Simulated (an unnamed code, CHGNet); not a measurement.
For AlB2-type NbB2, the machine-learned potential CHGNet 0.3.0 (trained on PBE and PBE+U data) gives:

```
Item                   Value
-------------------  -------
lattice constant a   3.099 Å
lattice parameter c  3.398 Å
```

### Question
What does r²SCAN in the unnamed code (PAW) give for the same quantities?

### Answer

- lattice constant a: 3.103 Å (rises by 0.1 %)
- lattice parameter c: 3.321 Å (shrinks by 2.3 %)

Changes are worked out from the printed values.

Unless a cell is named, each level is at its own relaxed cell (CHGNet 0.3.0 9.42, r²SCAN 9.23 Å³/atom).

The unnamed code's density-functional and Hartree–Fock values are scalar-relativistic unless marked +SOC, with PAW data made under PBE.

The unnamed code is a quantum-chemistry and plane-wave program.
